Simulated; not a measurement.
Base system: La2O3 (space group P-3m1, No. 164; a = 3.906 Å, c = 6.040 Å). Axes: x lies along a and z along c of the hexagonal cell.

One thing is altered: uniaxial strain ε_zz = +4.61 %, all other strain components held at zero; the atoms relax in the strained cell.

Levels (PAW): PBEsol (420 eV, no SOC); r2SCAN (500 eV, without spin-orbit coupling).

The geometry is relaxed with PBEsol.

| Property | Result |
|---|---|
| PBEsol pressure | -4.24 GPa |
| PBEsol smallest direct gap | 3.85 eV |
| PBEsol band gap | 3.78 eV |

Question: Predict the pressure, smallest direct gap and band gap from r2SCAN.

Answer: The pressure increases by 3.44 GPa, from -4.24 GPa to -0.80 GPa; the smallest direct gap grows by 0.48 eV to 4.33 eV; the band gap grows by 0.50 eV to 4.28 eV.

Single points use the geometry relaxed with PBEsol. Their cutoffs differ, which shifts pressures a little. No phonon test of stability was made.
